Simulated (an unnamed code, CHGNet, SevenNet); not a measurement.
PbI₂ (P6₃mc, No. 186): properties by level of theory

```tsv
level (code)	lattice constant a (Å)	lattice parameter c (Å)
CHGNet 0.3.0	4.647	15.843
SevenNet-l3i5	…	16.080
PBE (unnamed code)	4.674	…
PBE-D3(BJ) (unnamed code)	…	…
```

Question: Fill in the missing entries.

Answer: 
- SevenNet-l3i5, lattice constant a (Å): 4.679
- PBE (unnamed code), lattice parameter c (Å): 15.630
- PBE-D3(BJ) (unnamed code), lattice constant a (Å): 4.556
- PBE-D3(BJ) (unnamed code), lattice parameter c (Å): 14.012

Caveats: for a layered or molecular solid the relaxed cell lies over 5 % above the published volume, where the minimum can be shallow (PBE); the cell comes from a level without a dispersion term, which matters for the spacing of layers, chains or molecules (PBE); the structure is the same as under PBE, with a somewhat longer c axis across the weakly bound layers (CHGNet 0.3.0, SevenNet-l3i5). The unnamed code's density-functional and Hartree–Fock values are scalar-relativistic unless marked +SOC, with PAW data made under PBE.
